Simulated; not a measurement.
Take MoS₂ (space group P6_3/mmc, No. 194; a = 3.1493 Å, c = 12.0895 Å; layered, stacked along the Cartesian z axis) as the base. Axes: x lies along a and z along c of the hexagonal cell.

Computed with plane-wave PAW DFT at the PBE-D3(BJ) level (unnamed code 420 eV), no spin-orbit coupling.

Base values:

| Item | Value |
|---|---|
| Hole mass | 1.0 mₑ along c, 0.61 mₑ across (at Γ) |
| Valence-band top at Γ | 0.00, -1.11, -1.29 eV |

Modification: a pure shear with ε_xz = ε_zx = 0.0067, atoms relaxed at fixed cell.

What does the calculation give for the stress, largest internal atomic displacement, hole mass and valence-band top at Γ after the change?

The stress (xx, yy, zz, yz, xz, xy; compression positive) comes out as (0.00, 0.00, 0.03, 0.00, -0.32, 0.00) GPa; the largest internal atomic displacement is 0.019 Å; the hole mass becomes 1.0 mₑ along z, 0.61 mₑ across (at Γ) (base: 1.0 mₑ along c, 0.61 mₑ across (at Γ)); the valence-band top at Γ (three highest levels, from the VBM) remains 0.00, -1.11, -1.29 eV.

The levels and masses belong to the bands next to the band gap. The cells carry an imposed strain or load. Masses are band curvatures over ±0.01 Å⁻¹ around the edge. No phonon test of stability was made.
